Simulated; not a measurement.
## F on monolayer 1H WS2, one in a 3x3 cell, started at the site 'hollow S-S-S'

Host crystal: monolayer 1H WS2, with a band gap (PBE, scalar-relativistic without spin-orbit coupling).

All values below come from PBE (plane waves to 420 eV, PAW).

Set-up: 28 atoms; mesh 2x2x1; 0.01 eV smearing; dipole correction on; 1 atoms held, the rest relaxed; held to the part of the start's symmetry that mesh and held atoms allow; spin-polarised, ending with about 1.0 μB a cell; orders that need a larger cell were not tried, no spin-orbit, no U, no dispersion correction. At the end it is bonded to S. In PBE it is, or lies within 0.03 eV of, the lowest of the starts that converged.

| Item | Value |
|---|---|
| adsorption energy against ½ F2(g) | -0.40 eV |
| change of the step from the bottom to the top vacuum level, against the clean slab | 0.65 eV |
| energy released by relaxation | 2.31 eV |
| height of the binding atom over the mean of the host atoms within 0.3 Å of the top one | 1.775 Å |
| magnetic moment of the cell | 1.00 μB |
| nearest host atoms of the binding atom | S at 1.89 Å, S at 3.22 Å, S at 3.22 Å |
| largest move of a host atom | 0.04 Å |
| note | in the relaxation the adsorbate left its starting site by 1.2 Å |
| cost | around 30 core-minutes (rough) |

A negative adsorption energy means that the adsorbate is more stable on the surface than in its reference.
